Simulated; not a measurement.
## Effect of biaxial strain +1.50 %, plane normal [001], relaxed out of plane on CdIn2Te4

Start from CdIn2Te4 (space group I-4, No. 82; a = 6.234 Å, c = 12.420 Å). Axes: x, y, z lie along a, b, c of the conventional cell.

Now apply this change: biaxial strain +1.50 %, plane normal [001], relaxed out of plane (Cartesian); in-plane vectors clamped, the third vector and the atoms free.

Computed with plane-wave PAW DFT at the PBEsol level (unnamed code 420 eV), no spin-orbit coupling. Γ-centred 8×8×8 mesh, Fermi–Dirac width 0.05 eV.

The volume per atom goes up by 0.474 Å³ (34.47 Å³ → 34.95 Å³) and the space group is still I-4 (No. 82). The shortest interatomic distance grows by 0.006 Å (2.803 Å → 2.809 Å) and the energy goes up by 1.5 meV/atom. The pressure (mean of the normal stresses, compression positive) goes from zero to -3.1 kbar and the band gap goes up by 0.043 eV to 0.85 eV. The gap character stays direct at Γ and the width of the top valence band shrinks by 0.02 eV, from 1.03 eV to 1.01 eV. The electron mass changes from 0.12 mₑ along c, 0.073 mₑ across (at Γ) to 0.13 mₑ out of plane, 0.077 mₑ in plane (at Γ) and the valence-band top at Γ (three highest levels, from the VBM) goes from 0.00, 0.00, -0.21 eV to 0.00, 0.00, -0.14 eV. The out-of-plane strain comes out as -1.60 % and the ratio −ε⊥/ε∥ is 1.07.

Final structure (turned so that z lies along the plane normal):

```
CdIn2Te4
1.0
    6.32732     0.00000     0.00000
    0.00000     6.32732     0.00000
    3.16366    -3.16366     6.11059
Cd In Te
1 2 4
Cartesian
  0.00000   0.00000   0.00000
  3.16366   3.16366   0.00000
  3.16366   0.00000   3.05529
  1.42654   4.57223   1.70035
  7.73589   1.73712   4.41024
  4.90078   1.75509   1.70035
  4.91875  -1.73712   4.41024
```

With Te present, leaving out spin-orbit coupling can change the band edges. Masses are band curvatures over ±0.01 Å⁻¹ around the edge. Stability against distortions was not tested.
